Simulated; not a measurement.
Consider a 45-atom cell of Bi2(Te,Se)3 started in the tetradymite structure, site fractions Te 0.111, Se 0.889, all Te in the middle layer of the quintuple layer, space group P1 at the end. Its geometry, almost fully relaxed:

```
CELL_PARAMETERS angstrom
     12.51917    -0.00067     0.00001
     -6.26016    10.84071     0.00119
      0.00014    -2.40791     9.54085
ATOMIC_POSITIONS crystal
  Bi 0.13658 0.26577 0.20696
  Bi 0.13667 0.60686 0.20845
  Bi 0.12949 0.93247 0.20775
  Bi 0.46990 0.27277 0.20707
  Bi 0.46676 0.60041 0.20083
  Bi 0.46598 0.93207 0.21587
  Bi 0.79913 0.27251 0.21510
  Bi 0.80035 0.60022 0.20080
  Bi 0.80315 0.93246 0.20786
  Bi 0.20372 0.40043 0.79141
  Bi 0.19676 0.72646 0.79212
  Bi 0.19674 0.06783 0.79326
  Bi 0.53315 0.39993 0.79910
  Bi 0.53000 0.72681 0.79231
  Bi 0.53426 0.06810 0.78485
  Bi 0.86336 0.40035 0.79115
  Bi 0.86654 0.73342 0.80008
  Bi 0.86746 0.06115 0.78503
  Se 0.99971 0.00080 0.00023
  Te 0.99879 0.33258 0.99978
  Se 0.00096 0.66625 0.99997
  Te 0.33470 0.99951 0.99998
  Se 0.33266 0.33302 0.99984
  Se 0.33319 0.66753 0.00019
  Te 0.66652 0.00117 0.00021
  Se 0.66701 0.33168 0.99958
  Se 0.66646 0.66746 0.00022
  Se 0.07284 0.14337 0.62418
  Se 0.06785 0.46881 0.62774
  Se 0.06911 0.80730 0.63447
  Se 0.40081 0.14390 0.62988
  Se 0.40591 0.46996 0.62638
  Se 0.40280 0.80539 0.63024
  Se 0.74101 0.14213 0.62555
  Se 0.73404 0.47680 0.63106
  Se 0.73461 0.80045 0.62982
  Se 0.26421 0.52629 0.36705
  Se 0.26039 0.86302 0.37644
  Se 0.26554 0.19132 0.37006
  Se 0.59908 0.53129 0.36770
  Se 0.59912 0.85628 0.37178
  Se 0.59220 0.19303 0.37414
  Se 0.93211 0.53313 0.37168
  Se 0.92768 0.85511 0.37334
  Se 0.93068 0.19241 0.36848
```

The mixing enthalpy is taken against the end members in the tetradymite type, relaxed in the same cell and mesh.

Level of theory: PBE+D3(BJ) (plane waves to 420 eV, PAW). No spin–orbit coupling; with elements this heavy it can move edges by tenths of an eV. Its k-point mesh 2×2×3, Fermi–Dirac width 0.01 eV.

```tsv
end member	weight	volume per atom (Å³)
Bi2Te3	0.111	33.72
Bi2Se3	0.889	28.19
```

Q: Work out the alloy's volume and bond lengths from the geometry above, and predict its mixing enthalpy and gap.

A: 
* **volume per atom**: 28.77 Å³
* **Bi–Se bonds (within 1.22 times the sum of covalent radii)**: 2.960 Å on average, from 2.859 to 3.131 (90)
* **Bi–Te bonds (within 1.22 times the sum of covalent radii)**: 3.174 Å on average, from 3.158 to 3.193 (18)
* **mixing enthalpy per site of the mixed sublattice**: 27 meV
* **departure of the mean lattice parameter from Vegard's line**: under 0.15 %, inside the noise of the relaxations
* **PBE gap over the mesh and listed points off it**: 0.26 eV
